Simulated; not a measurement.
Input:

```
CELL_PARAMETERS angstrom
      5.77022     0.00000     0.00000
      0.00000     5.77022     0.00000
      0.00000     0.00000     5.90871
ATOMIC_POSITIONS crystal
  Cs 0.00000 0.00000 0.00000
  Pb 0.50000 0.50000 0.50000
  Br 0.50000 0.00000 0.50000
  Br 0.00000 0.50000 0.50000
  Br 0.50000 0.50000 0.00000
```

No spin polarisation.

Computed with LDA, no SOC. k-mesh 6×6×6 (Γ-centred); smearing 0.05 eV (Fermi–Dirac).

Q: What stress (xx, yy, zz, yz, xz, xy; compression positive) does the calculation give?

A: (-0.16, -0.16, -1.29, 0.00, 0.00, 0.00) GPa.

Q: Predict the hole mass.

A: 0.13 mₑ along z, 0.11 mₑ across (at A, the cubic cell's R).

Q: What electron mass does the calculation give?

A: 0.073 mₑ along z, 0.67 mₑ across (at A, the cubic cell's R).

Q: What band gap does the calculation give?

A: 1.15 eV.

With Pb present, leaving out spin-orbit coupling can change the band edges. The cells carry an imposed strain or load. Masses are band curvatures over ±0.01 Å⁻¹ around the edge. Whether these cells are dynamically stable was not tested. The cell was made from CsPbBr₃ in the cubic perovskite structure (space group Pm-3m, No. 221) by this change: uniaxial strain ε_zz = +2.40 %. Many cubic perovskites are stable only at high temperature; tilts and polar distortions were not tested. This is not the structure that CsPbBr3 has at room temperature and ambient pressure.
